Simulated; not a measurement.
The reference is NiO in the rock salt structure (space group Fm-3m, No. 225; a = 4.117 Å; ferromagnetic).

Level of theory: PBEsol (PAW; 420 eV plane waves; no spin-orbit coupling), earlier PAW set.

For the base:

```
Item                     Result
--------------  ---------------
Space group     Fm-3m (No. 225)
Magnetic state    ferromagnetic
Band gap                   zero
```

One thing is altered: the moments start antiparallel in the pattern ↑↓ in a 4-atom cell (cell doubled with q = (0, 0, 1/2) in the reciprocal basis of the base), and the cell is relaxed again.

Starting cell:

```xyz
4
Lattice="-2.0586 2.0586 0.0000 -2.0586 0.0000 -2.0586 -4.1172 -2.0586 2.0586" Properties=species:S:1:pos:R:3 pbc="T T T"
O      0.0000     0.0000     0.0000
O     -4.1172     0.0000     0.0000
Ni    -6.1758     0.0000     0.0000
Ni    -2.0586     0.0000     0.0000
```

Signs of the starting moments, in the order of the atoms: 0 0 + −.

**Question.** What does the calculation give for the gap character, space group, magnetic state and band gap after the change?

**Answer.** The gap character (in this cell's own zone, which can be folded) comes out as indirect, k = (0.176, 0.353, 0.353) in the run's primitive reciprocal basis → k = (0.235, 0.235, 0.471) in the run's primitive reciprocal basis; the space group (of the atoms, moments ignored) changes from Fm-3m (No. 225) to R-3m (No. 166); the magnetic state goes from ferromagnetic to antiferromagnetic (moments cancel); the band gap changes from zero to 0.74 eV.

The magnetic state is the one reached from the starting moments; the real material's order can differ, and small cells can't hold many antiferromagnetic ones. Whether these cells are dynamically stable was not tested. No Hubbard U is applied, and correlation can decide whether such a compound is a metal. In its common phase, real NiO is an antiferromagnetic insulator at low temperature. k-point labels follow each cell's own Brillouin zone.
